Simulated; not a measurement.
## Energy from pressure between two volumes: Be (P-3m1, 2 atoms in the cell)

```
Be
1.0
    1.13928    -1.97328     0.00000
    1.13928     1.97328     0.00000
    0.00000     0.00000     3.56210
Be
2
Direct
  0.33333   0.66667   0.26404
  0.66667   0.33333   0.75000
```

Computed with PBE (plane waves, PAW).

Settings: basis.ecutwfc = 1010 eV; kpoints.mp_grid.grid = 16 16 9; hamiltonian.xc = pbe; hamiltonian.pseudopotentials = {kind: paw} (the program's default PAW files); scf.occupations.method = fermi_dirac; scf.occupations.width = 0.1 eV. This cutoff ends a ladder whose last two steps agree within 1 meV/atom.

The second cell is the first with its lattice scaled by 0.98, at the same fractional positions.

The starting cell has typed, rounded lattice constants, without a prior relaxation at this level. Its lattice was rescaled by up to half a per cent. One atom was moved a little off its site on purpose. The program's pressure includes its estimate of the finite-basis (Pulay) stress.

| cell | volume (Å³/atom) | pressure (GPa) | F less the first cell's (meV/atom) |
|---|---|---|---|
| first | 8.0080 | -1.22 | 0.00 |
| second | 7.5371 | 6.75 | ? |

**Question.** Estimate the energy of the second cell from the pressures, and the bulk modulus between the two volumes.

**Answer.** With P = −dF/dV, the trapezoid gives ΔF ≈ −(P₁ + P₂)/2 · ΔV = −(2.765 GPa) · (-0.4709 Å³) = 8.13 meV/atom (1 eV/Å³ = 160.22 GPa). The modulus at fixed fractional positions is B = −ΔP/Δln V = 132 GPa, a mean over the interval. P(V) is curved, so the trapezoid lies high by about |ΔV|³·B·(1 + B′)/(12·V̄²) = 0.59 meV/atom for an assumed B′ = 4, which leaves 7.54 meV/atom. The runs gave 7.62 meV/atom, a miss of 0.08 meV/atom. Cases were kept where this miss is small, so the page shows the method and is no test of it.

Left out of this page: 15 runs of the series outside the window shown, repeating another row's setting, or not comparable.

Keys are those of the program.
